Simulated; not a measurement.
Cell and atoms of silicon, P on a Si site: The frame is taken from a snapshot of dynamics held at 250 K (mean kinetic temperature of the stretch 239 K), run with the CHGNet potential and a short-range wall. The name is that of the starting crystal, which the dynamics can distort; the cell is held at a set size, which can lie a per cent or two off the relaxed lattice, and any defect was built in by hand and is neutral. The stretch lasted under a few ps.

```xyz
64
Lattice="10.9812 0.0000 0.0000 0.0000 10.9812 0.0000 0.0000 0.0000 10.9812" Properties=species:S:1:pos:R:3 pbc="T T T"
Si     0.0546    10.9664     2.7201
Si     1.3855     4.1355     1.3493
Si     0.0995     2.7929     0.0306
Si     1.3666     1.3193     4.1600
Si     2.7488     0.0304     0.0117
Si     4.0727     4.1541     4.0696
Si     2.7691     2.7671     2.7081
Si     4.1087     1.4615     1.2883
Si     0.0070    10.8395     8.1878
Si     1.2820     4.0642     6.8389
Si    10.8066     2.6740     5.5560
Si     1.4698     1.4014     9.5820
Si     2.8160    10.9690     5.4274
Si     4.1551     4.0493     9.4383
Si     2.7534     2.7014     8.1295
Si     4.1047     1.3773     6.6914
Si    10.9708     5.5309     2.7272
Si     1.3760     9.5543     1.3408
Si     0.1244     8.1956    10.9038
Si     1.3533     6.8070     4.1721
Si     2.7955     5.4546    10.8787
Si     4.2112     9.5770     4.1300
Si     2.7241     8.1770     2.7202
Si     4.1554     6.9595     1.3560
Si     0.0132     5.3942     8.1718
Si     1.4295     9.5619     6.7794
Si    10.9756     8.1529     5.5208
Si     1.2945     6.7244     9.5933
Si     2.7497     5.4887     5.5573
Si     4.0079     9.6704     9.6551
Si     2.7345     8.1413     8.3312
Si     4.0676     6.9973     6.8146
Si     5.5260     0.1292     2.7154
Si     6.6992     4.0195     1.3433
Si     5.4316     2.6648    10.8852
Si     6.7625     1.4736     4.1300
Si     8.2823    10.9695     0.1162
Si     9.5183     4.0827     4.0454
Si     8.2196     2.7252     2.7210
Si     9.5820     1.3622     1.3437
Si     5.4966     0.0062     8.1782
Si     6.9080     4.1009     6.8124
Si     5.3368     2.8399     5.4366
Si     6.9913     1.3482     9.6901
Si     8.2344     0.0600     5.5196
Si     9.6693     4.1217     9.6981
Si     8.2730     2.7067     8.3191
Si     9.4889     1.2507     7.0614
Si     5.5137     5.5985     2.8125
Si     6.8449     9.5818     1.4916
Si     5.4451     8.3655    10.9027
Si     7.0032     6.8635     4.1400
Si     8.1598     5.5045     0.2065
Si     9.5933     9.5842     4.2787
P      8.3415     8.3507     2.8335
Si     9.6080     6.9447     1.3861
Si     5.4869     5.5378     8.1468
Si     6.8497     9.6750     6.8845
Si     5.6468     8.2766     5.4019
Si     6.8620     6.9816     9.6211
Si     8.1802     5.5672     5.6485
Si     9.5591     9.5329     9.6876
Si     8.2863     8.3326     8.1858
Si     9.6563     6.7873     6.9122
```

The numbers are results of PBE, scalar-relativistic without spin-orbit coupling (plane waves to 420 eV, PAW), not measurements. Sampling: a 2×2×2 Γ-centred mesh; Fermi-Dirac width 0.02 eV; collinear spin, started from a total moment of 1 μB (the moments died out).

What static pressure (without the ions' kinetic part) does the frame have on this sampling and cutoff?

-0.96 GPa

Which atoms bear the largest forces, and how large is the r.m.s. force component?

Si61 (2.22 eV/Å along [0.54, -0.38, -0.75]), Si48 (1.72 eV/Å along [0.72, 0.20, -0.67]), Si40 (1.63 eV/Å along [0.81, 0.39, 0.43]), Si42 (1.59 eV/Å along [-0.72, -0.34, 0.61]), Si43 (1.55 eV/Å along [0.99, 0.00, 0.12]), Si19 (1.55 eV/Å along [-0.92, 0.11, 0.37]), Si16 (1.54 eV/Å along [0.17, -0.09, 0.98]), Si53 (1.51 eV/Å along [-0.06, 0.09, -0.99]). The r.m.s. component is 0.65 eV/Å.
